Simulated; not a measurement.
For Al12W (Im-3, No. 204), PBEsol-D3(BJ) (plane waves, PAW) gives:

```
Quantity                      Value
-------------------  --------------
lattice parameter a         7.452 Å
bulk modulus                106 GPa
cohesive energy        4.64 eV/atom
formation enthalpy   -0.054 eV/atom
```

Problem. What does r²SCAN+rVV10 (PAW) give for the same quantities?

Solution. 
- lattice constant a: 7.528 Å (rises by 1.0 %)
- bulk modulus: 97.6 GPa (shrinks by 7.9 %)
- cohesive energy: 4.16 eV/atom (shrinks by 0.48 eV/atom)
- formation enthalpy: -0.059 eV/atom (moves by -0.005 eV/atom)

Changes are worked out from the printed values.

Unless a cell is named, each level is at its own relaxed cell (PBEsol-D3(BJ) 15.91, r²SCAN+rVV10 16.41 Å³/atom).

Levels without +SOC leave out spin–orbit coupling, which shifts energies and cells of such heavy elements.

The program's density-functional and Hartree–Fock values are scalar-relativistic unless marked +SOC, with PAW data made under PBE.

The program is a quantum-chemistry and plane-wave code.
